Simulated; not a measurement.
# Several settings converged on Na₂S (Fm-3m, 3 atoms in the cell)

```yaml
crystal:
  lattice:
    - [0.00000, 3.26019, 3.26019]
    - [3.26019, 0.00000, 3.26019]
    - [3.26019, 3.26019, 0.00000]
  atoms:
    - { symbol: Na, position: [0.25000, 0.25000, 0.25000] }
    - { symbol: Na, position: [0.75000, 0.75000, 0.75000] }
    - { symbol: S, position: [0.00000, 0.00000, 0.00000] }
```

Base method: PBE (plane waves, PAW).

Base settings: basis.ecutwfc = 420 eV; kpoints.mp_grid.grid = 7 7 7; hamiltonian.xc = pbe; hamiltonian.pseudopotentials = {kind: paw} (the program's default PAW files); scf.occupations.method = fermi_dirac; scf.occupations.width = 0.02 eV.

The count of work is k-points × plane waves × bands × iterations; it is no time. Core times come from one kind of shared machine, to one figure; runs under 30 s give none.

**The force threshold of a relaxation**

On Na₂S (I4mm, 3 atoms in the cell): one atom moved by 0.15 angstrom.

In this ladder: relax = atoms.

The mesh stays at the base's, so the ladder's end is converged at best in this setting alone.

Only quantities that move along the ladder and can be compared are tabulated.

```tsv
relax.f_tol	free energy less the last step's (meV/atom)	largest force left (eV/Å)	relaxation steps
0.2 eV/Å	1.70	0.1732	2
0.1 eV/Å	0.00	0.0033	3
0.05 eV/Å	0.00	0.0033	3
0.03 eV/Å	0.00	0.0031	4
0.02 eV/Å	0.00	0.0031	4
0.01 eV/Å	0.00	0.0031	4
0.005 eV/Å	0.00	0.0033	4
0.002 eV/Å	0.00	0.0000	5
0.001 eV/Å	0.00	0.0000	5
```

Coarsest relax.f_tol that holds the free energy within 0.05 meV/atom of the last step, with all finer ones: 0.1 eV/Å; the step before is off by 1.7 meV/atom.

Coarsest relax.f_tol that holds the largest force left within 0.02 eV/Å of the last step, with all finer ones: 0.1 eV/Å; the step before is off by 0.17 eV/Å.

**The size of the supercell around a displaced atom**

On Na2S (Fm-3m, 6 atoms in the cell), and larger cells.

Steps: 2 x 1 x 1 supercell, one Na atom moved by 0.02 angstrom along z; 2 x 2 x 1 supercell, one Na atom moved by 0.02 angstrom along z; and so on, with the mesh thinned in proportion.

Only quantities that move along the ladder and can be compared are tabulated.

```tsv
atoms	largest change of a force by the displacement (eV/Å)	count of work / last	core time / last (rough)
6	0.0475	0.12	0.1
12	0.0516	0.16	0.2
24	0.0496	0.31	0.3
36	0.0496	1.0	1
```

Smallest size that holds the largest change of a force by the displacement within 0.0005 eV/Å of the last step, with all finer ones: 24, at 0.31 of the last step's count of work and about 0.3 of the last step's time; the step before is off by 0.0020 eV/Å.

On the base run: the starting cell has typed, rounded lattice constants, without a prior relaxation at this level. Its lattice was rescaled by up to half a per cent.

Left out of this page: 1 run of the series stopped by limits of time or memory.

Keys are those of the program.
